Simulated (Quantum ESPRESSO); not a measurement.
Band structure of Tc (P1, 4 atoms in the cell).

```yaml
crystal:
  lattice:
    - [2.73936, 0.00000, 0.00000]
    - [-1.36968, 2.37236, 0.00000]
    - [0.00000, 0.00000, 8.76968]
  atoms:
    - { symbol: Tc, position: [0.96246, 0.02253, 0.00582] }
    - { symbol: Tc, position: [0.99734, 0.98906, 0.50477] }
    - { symbol: Tc, position: [0.34964, 0.68841, 0.24719] }
    - { symbol: Tc, position: [0.69056, 0.30000, 0.74222] }
```

Level of theory: LDA (PZ), GBRV 1.5 ultrasoft (LDA) pseudopotentials (plane waves; Quantum ESPRESSO).

Settings: ecutwfc = 40 Ry; ecutrho = 320 Ry; occupations = smearing; smearing = cold; degauss = 0.0147 Ry; potentials = {Tc: tc_lda_v1.uspp.F.UPF}; K_POINTS = automatic 8 8 3 0 0 0; nbnd = 36; conv_thr = 1e-09 Ry; mixing_beta = 0.7.

The starting cell comes from a database of computed structures (which also holds hypothetical and non-ambient phases and stackings), without a prior relaxation at this level. Its atoms were displaced at random from the sites of space group no. 194. Spin polarisation is off.

Levels in eV from the Fermi level, bands 27 to 34:
| point | 27 | 28 | 29 | 30 | 31 | 32 | 33 | 34 |
|---|---|---|---|---|---|---|---|---|
| Γ | -1.67 | -1.49 | -1.36 | -1.15 | -1.08 | 0.00 | 0.23 | 0.99 |
| M | -0.77 | -0.33 | 0.54 | 1.92 | 2.69 | 2.80 | 2.86 | 3.01 |
| K | -1.87 | -1.71 | -0.27 | -0.19 | 1.14 | 1.25 | 2.05 | 2.34 |
| A | -1.70 | -1.64 | -1.43 | -1.31 | -0.05 | 0.08 | 0.40 | 0.44 |
| L | -0.33 | 0.01 | 0.39 | 0.84 | 1.91 | 2.16 | 2.81 | 2.93 |
| H | -1.88 | -1.68 | -0.34 | -0.15 | 0.75 | 0.85 | 2.30 | 2.44 |

Bands cross the Fermi level along this path, so the cell is metallic at this level.
